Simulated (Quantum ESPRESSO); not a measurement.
## Input and output of a self-consistent single point for PbF2 (P1, 3 atoms in the cell) (Quantum ESPRESSO)

Method: PBEsol, GBRV 1.5 ultrasoft (PBESOL) pseudopotentials (plane waves; Quantum ESPRESSO).

Input as run:

```fortran
&control
    calculation = 'scf'
    prefix = 'pwscf'
    outdir = './tmp/'
    pseudo_dir = './'
    tprnfor = .true.
    tstress = .true.
/
&system
    ibrav = 0
    nat = 3
    ntyp = 2
    ecutwfc = 40
    ecutrho = 200
    occupations = 'smearing'
    smearing = 'fd'
    degauss = 0.0036749
/
&electrons
    conv_thr = 1.0d-9
    mixing_beta = 0.7
/
ATOMIC_SPECIES
Pb   207.2000  pb_pbesol_v1.uspp.F.UPF
F     18.9984  f_pbesol_v1.4.uspp.F.UPF
CELL_PARAMETERS bohr
   0.0000000000     5.5897153903     5.5897153903
   5.5897153903     0.0000000000     5.5897153903
   5.5897153903     5.5897153903     0.0000000000
ATOMIC_POSITIONS bohr
Pb    0.0159027403    0.0045556180    0.0272330934
F     8.3785473723    8.3365462509    8.3490001368
F     2.7849806681    2.8383289118    2.8031975505
K_POINTS automatic
7 7 7  0 0 0
```

Output, abridged:

```
     G-vector sticks info
     --------------------
     sticks:   dense  smooth     PW     G-vecs:    dense   smooth      PW
     Sum         859     685    211                16625    11935    2085

     bravais-lattice index     =            0
     lattice parameter (alat)  =       7.9051  a.u.
     unit-cell volume          =     349.3004 (a.u.)^3
     number of atoms/cell      =            3
     number of atomic types    =            2
     number of electrons       =        28.00
     number of Kohn-Sham states=           18
     kinetic-energy cutoff     =      40.0000  Ry
     charge density cutoff     =     200.0000  Ry
     scf convergence threshold =      1.0E-09
     mixing beta               =       0.7000
     number of iterations used =            8  plain     mixing
     Exchange-correlation= SLA  PW   PSX  PSC
                           (   1   4  10   8   0   0   0)

     crystal axes: (cart. coord. in units of alat)
               a(1) = (   0.000000   0.707107   0.707107 )
               a(2) = (   0.707107   0.000000   0.707107 )
               a(3) = (   0.707107   0.707107   0.000000 )

     reciprocal axes: (cart. coord. in units 2 pi/alat)
               b(1) = ( -0.707107  0.707107  0.707107 )
               b(2) = (  0.707107 -0.707107  0.707107 )
               b(3) = (  0.707107  0.707107 -0.707107 )

     ./pb_pbesol_v1.uspp.F.UPF
     Pseudo is Ultrasoft + core correction, Zval = 14.0
     Using radial grid of  899 points,  6 beta functions with:
     Q(r) pseudized with  6 coefficients,  rinner =    1.000   1.000   1.000
                                                       1.000   1.000

     ./f_pbesol_v1.4.uspp.F.UPF
     Pseudo is Ultrasoft, Zval =  7.0
     Using radial grid of  799 points,  4 beta functions with:
     Q(r) pseudized with  8 coefficients,  rinner =    0.950   0.950   0.950

     atomic species   valence    mass     pseudopotential
     Pb               14.00   207.20000     Pb( 1.00)
     F                 7.00    18.99840     F ( 1.00)

     No symmetry found

   Cartesian axes

     site n.     atom                  positions (alat units)
         1        Pb     tau(   1) = (   0.0020117   0.0005763   0.0034450  )
         2        F      tau(   2) = (   1.0598979   1.0545847   1.0561601  )
         3        F      tau(   3) = (   0.3523039   0.3590526   0.3546084  )

     number of k points=   172  Fermi-Dirac smearing, width (Ry)=  0.0037

     Number of k-points >= 100: set verbosity='high' to print them.

     Dense  grid:    16625 G-vectors     FFT dimensions: (  36,  36,  36)

     Smooth grid:    11935 G-vectors     FFT dimensions: (  32,  32,  32)

     Initial potential from superposition of free atoms

     starting charge      27.9979, renormalised to      28.0000

     negative rho (up, down):  1.730E-02 0.000E+00

     Self-consistent Calculation

     iteration #  1     ecut=    40.00 Ry     beta= 0.70
     Davidson diagonalization with overlap
     ethr =  1.00E-02,  avg # of iterations =  4.1

     negative rho (up, down):  1.539E-02 0.000E+00

     total energy              =    -260.90586808 Ry
     estimated scf accuracy    <       0.43605551 Ry

     iteration #  2     ecut=    40.00 Ry     beta= 0.70
     Davidson diagonalization with overlap
     ethr =  1.56E-03,  avg # of iterations =  2.0

     negative rho (up, down):  1.598E-02 0.000E+00

     total energy              =    -260.96754750 Ry
     estimated scf accuracy    <       0.72329068 Ry

     iteration #  3     ecut=    40.00 Ry     beta= 0.70
     Davidson diagonalization with overlap
     ethr =  1.56E-03,  avg # of iterations =  2.0

     negative rho (up, down):  1.555E-02 0.000E+00

     total energy              =    -261.11395242 Ry
     estimated scf accuracy    <       0.00460777 Ry

   [... 6 blocks of this kind left out ...]

     iteration # 10     ecut=    40.00 Ry     beta= 0.70
     Davidson diagonalization with overlap
     ethr =  1.13E-11,  avg # of iterations =  4.6

     negative rho (up, down):  1.580E-02 0.000E+00

     total energy              =    -261.11479450 Ry
     estimated scf accuracy    <          1.4E-09 Ry

     iteration # 11     ecut=    40.00 Ry     beta= 0.70
     Davidson diagonalization with overlap
     ethr =  4.94E-12,  avg # of iterations =  1.8

     negative rho (up, down):  1.580E-02 0.000E+00

     End of self-consistent calculation

     Number of k-points >= 100: set verbosity='high' to print the bands.

     the Fermi energy is     8.1164 ev

!    total energy              =    -261.11479450 Ry
     estimated scf accuracy    <          3.5E-10 Ry
     smearing contrib. (-TS)   =      -0.00000000 Ry
     internal energy E=F+TS    =    -261.11479450 Ry

     The total energy is F=E-TS. E is the sum of the following terms:
     one-electron contribution =     -82.00338006 Ry
     hartree contribution      =      60.57713846 Ry
     xc contribution           =     -81.45952002 Ry
     ewald contribution        =    -158.22903289 Ry

     convergence has been achieved in  11 iterations

     negative rho (up, down):  1.580E-02 0.000E+00

     Forces acting on atoms (cartesian axes, Ry/au):

     atom    1 type  1   force =    -0.00044199   -0.00014108   -0.00092031
     atom    2 type  2   force =    -0.00006057    0.00395755    0.00234237
     atom    3 type  2   force =     0.00050256   -0.00381647   -0.00142205

     Total force =     0.006249     Total SCF correction =     0.000086

     negative rho (up, down):  1.580E-02 0.000E+00
          total   stress  (Ry/bohr**3)                   (kbar)     P=      -11.53
  -0.00007892  -0.00001200  -0.00002450          -11.61       -1.76       -3.60
  -0.00001200  -0.00007778   0.00000179           -1.76      -11.44        0.26
  -0.00002450   0.00000179  -0.00007843           -3.60        0.26      -11.54

   JOB DONE.
```

The run converged in 11 iterations.

The starting cell comes from a database of computed structures (which also holds hypothetical and non-ambient phases and stackings), without a prior relaxation at this level. Its atoms were displaced at random from the sites of space group no. 225.

Cost on one core of a shared machine: roughly 80 s.
